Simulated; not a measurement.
**NH3 on the 1x1 (110) surface of bcc Mo, one in a 2x2 cell, started at the site 'top Mo'**

Computed with r2SCAN, at the PBE geometry (plane waves to 500 eV, PAW).

Set-up: 20 atoms, 6.5 Å thick at the start under the adsorbate (thin: gaps and levels are the slab's own); mesh 6x6x1; 0.1 eV smearing; dipole correction on; single point; no symmetry held, on the structure that PBE left; no spin, no spin-orbit, no U, no dispersion correction. At the end it is bonded to Mo. In PBE it is, or lies within 0.03 eV of, the lowest of the starts that converged; the order may differ at this level.

```
Quantity                                                                                                                  Result
--------------------------------------------------------------------------------------  ----------------------------------------
adsorption energy against NH3(g) at the same level                                                                      -879 meV
work function of the top face                                                                                            2.49 eV
change of the work function                                                                                             -2.14 eV
change of the step from the bottom to the top vacuum level, against the clean slab                                      -2.12 eV
height of the binding atom over the mean of the host atoms within 0.3 Å of the top one                                   2.416 Å
nearest host atoms of the binding atom                                                  Mo at 2.31 Å, Mo at 3.67 Å, Mo at 3.68 Å
cost                                                                                               around 6 core-minutes (rough)
```

A negative adsorption energy means that the adsorbate is more stable on the surface than in its reference.
